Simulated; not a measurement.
We consider antifluorite Na2Te, described by PBE-D3(BJ) (plane waves, PAW).

Numerical settings: plane-wave cutoff 500 eV, scalar-relativistic PAW data made under PBE.

Computed at the level's own relaxed cell.

Task: Give the computed volume per atom and equilibrium lattice constant a.

Result: 
- volume per atom = 30.78 Å³/atom
- equilibrium lattice constant a = 7.175 Å

Note: the volume lies 5 % below that of the published cell.

Spin–orbit coupling is not included.

Static lattice: no zero-point or thermal effects.
